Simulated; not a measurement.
TaN (model structure, started from the WC type, P-6m2, No. 187, 2 atoms in the cell): properties by level of theory

| level (code) | lattice parameter a (Å) | lattice parameter c (Å) |
|---|---|---|
| PBE | 2.950 | 2.898 |
| PBEsol | 2.924 | 2.871 |
| PBE-D3(BJ) | 2.929 | 2.881 |
| r²SCAN | 2.936 | 2.885 |

The program's density-functional and Hartree–Fock values are scalar-relativistic unless marked +SOC, with PAW data made under PBE.

The computed numbers hold no vibrational or temperature effects.

A model structure was made by putting elements into a prototype or built by hand; it is no filed structure, need not be a known phase, and can be a saddle point held by its symmetry.

The program is a code for electronic structure.
